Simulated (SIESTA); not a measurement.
Input and output of a self-consistent single point for ZrO2 (Fm-3m, 3 atoms in the cell) (SIESTA).

Method: GGA PBE+U, numerical atomic orbitals DZP, PseudoDojo PBE standard norm-conserving potentials (rewritten from UPF to PSML) (SIESTA).

```xyz
3
Lattice="0.0000 2.5128 2.5128 2.5128 0.0000 2.5128 2.5128 2.5128 0.0000" Properties=species:S:1:pos:R:3 pbc="T T T"
Zr     0.0000     0.0000     0.0000
O      1.2564     1.2564     1.2564
O      3.7691     3.7691     3.7691
```

Reference input (self-consistent single point, DFT, GGA PBE, numerical atomic orbitals DZP, PseudoDojo PBE standard norm-conserving potentials (rewritten from UPF to PSML)): XC.functional = GGA; XC.authors = PBE; potentials = PseudoDojo PBE standard; PAO.BasisSize = DZP; PAO.EnergyShift = 0.01 Ry; MeshCutoff = 350 Ry; kgrid.MonkhorstPack = 6 6 6; OccupationFunction = FD; ElectronicTemperature = 10 K; MaxSCFIterations = 150; SCF.Mixer.Method = Pulay; SCF.Mixer.Weight = 0.25. This run's input differs from it in these lines:

```diff
@@ -35,2 +35,11 @@
 ElectronicTemperature        10 K
+DFTU.ProjectorGenerationMethod 2
+DFTU.CutoffNorm              0.9
+DFTU.FirstIteration          true
+%block DFTU.proj
+  Zr 1
+  n=4 2
+  5.00 0.00
+  0.00 0.00
+%endblock DFTU.proj
```

Output (repeated stretches shortened):

```
        iscf     Eharris(eV)        E_KS(eV)     FreeEng(eV)     dDmax    Ef(eV) dHmax(eV)
   scf:    1    -2253.817155    -2270.314191    -2270.314191  1.803541 -4.442896  9.769348
   scf:    2    -2279.738039    -2276.107446    -2276.107446  0.208084 -6.301437  3.425224
   scf:    3    -2277.053599    -2276.925980    -2276.925980  0.132560 -4.091585  0.582480
   scf:    4    -2276.871920    -2276.895430    -2276.895430  0.035313 -4.308023  0.525495
   scf:    5    -2276.870832    -2276.937503    -2276.937503  0.049208 -4.773097  0.572105
   scf:    6    -2276.938308    -2276.930446    -2276.930446  0.029488 -4.517825  0.019447
   [... lines left out ...]
hubbard_term: recalculating local occupations   17
hubbard_term: maximum change in local occup.    0.000286
   scf:   23    -2276.720727    -2276.720698    -2276.720698  0.000789 -4.300670  0.002785
hubbard_term: recalculating local occupations   18
hubbard_term: maximum change in local occup.    0.000213
   scf:   24    -2276.721140    -2276.721139    -2276.721139  0.000241 -4.302192  0.000285
hubbard_term: recalculating local occupations   19
hubbard_term: maximum change in local occup.    0.000204
   scf:   25    -2276.721191    -2276.721191    -2276.721191  0.000011 -4.302268  0.000053
SCF Convergence by DM+H criterion
max |DM_out - DM_in|         :     0.0000105586
max |H_out - H_in|      (eV) :     0.0000528606
DFT+U population converged by dTol_pop criteria:
max |pop(DFT+U)_i - pop(DFT+U)_j|:     0.0002039808
SCF cycle converged after 25 iterations

Using DM_out to compute the final energy and forces
hubbard_term: recalculating local occupations   20
hubbard_term: maximum change in local occup.    0.000204
hubbard_term: recalculating Hamiltonian and forces

siesta: E_KS(eV) =            -2276.7224

siesta: E_KS - E_eggbox =     -2276.7224

siesta: Atomic forces (eV/Ang):
     1    0.000000    0.000000    0.000000
     2    0.000149    0.000149    0.000149
     3   -0.000149   -0.000149   -0.000149
   Tot   -0.000000   -0.000000   -0.000000
   Max    0.000149
   Res    0.000122    sqrt( Sum f_i^2 / 3N )
   [... lines left out ...]
siesta: FreeEng =     -2276.722386
   [... lines left out ...]
siesta:    -0.182385    0.000036    0.000036
siesta:     0.000036   -0.182385    0.000036
siesta:     0.000036    0.000036   -0.182385

siesta: Cell volume =         31.730681 Ang**3

siesta: Pressure (static):
siesta:                Solid            Molecule  Units
siesta:           0.00198642          0.00198655  Ry/Bohr**3
siesta:           0.18238455          0.18239635  eV/Ang**3
siesta:         292.21226561        292.23117599  kBar
```

The run converged in 25 iterations. Against the reference run the pressure goes from 16.16 to 29.22 GPa and the gap on the mesh goes from 3.203 to 4.702 eV.

The starting cell comes from a database of computed structures (which also holds hypothetical and non-ambient phases and stackings), without a prior relaxation at this level. Its lattice was rescaled by a random factor within 2.5 % of one. Spin polarisation is off. The U value is a test value; it acts on the Zr 4d shell, which is formally empty in ZrO2. Values carry the incompleteness of an atom-centred basis. With a pressure of about 29 GPa the cell is away from its equilibrium volume at this level.

Cost on one core of a shared machine: roughly 2 min.
